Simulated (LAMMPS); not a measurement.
One boundary with several potentials: a symmetric tilt boundary about [001] in Ni (fcc), boundary plane (540) of one grain on (5-40) of the other, Σ41.

Interatomic potentials used:
- EAM-type CuNi.eam.alloy: classical force field (static), pair style eam/alloy, file CuNi.eam.alloy (LAMMPS); Onat and Durukanoglu, J Phys Cond Matt, 26, 035404 (2014)
- EAM-type NiAlH_jea.eam.alloy: classical force field (static), pair style eam/alloy, file NiAlH_jea.eam.alloy (LAMMPS); Moody and Baskes, Modell Sim Mater Sci Eng, 3, 289-307 (1995)
- EAM-type smf7: classical force field (static), pair style eam, the elements' _smf7.eam files (smf7) (LAMMPS); Foiles, Phys Rev B 32, 7685 (1985)
- EAM-type universal-3 set of Foiles, Baskes and Daw: classical force field (static), pair style eam, the elements' _u3.eam files (universal-3 set of Foiles, Baskes and Daw) (LAMMPS); Foiles et al, Phys Rev B, 33, 7983 (1986)

```tsv
potential	energy	excess volume	lattice constant
EAM-type CuNi.eam.alloy	0.838 J/m²	0.18 Å	3.520 Å
EAM-type NiAlH_jea.eam.alloy	0.769 J/m²	0.29 Å	3.520 Å
EAM-type smf7	0.887 J/m²	0.22 Å	3.520 Å
EAM-type universal-3 set of Foiles, Baskes and Daw	0.852 J/m²	0.23 Å	3.520 Å
```

Caution (rows EAM-type NiAlH_jea.eam.alloy; EAM-type smf7; EAM-type universal-3 set of Foiles, Baskes and Daw): the lowest energy was reached by under three starts, so a lower structure may have been missed.

The row EAM-type CuNi.eam.alloy was searched in a cell one lattice constant thick along the tilt axis (3.52 Å), the other rows in one three thick (10.56 Å). The thicker cell allows reconstructions that the thin one can't hold, so the CuNi.eam.alloy energy may be too high beside the others, and small differences from it don't rank the potentials.
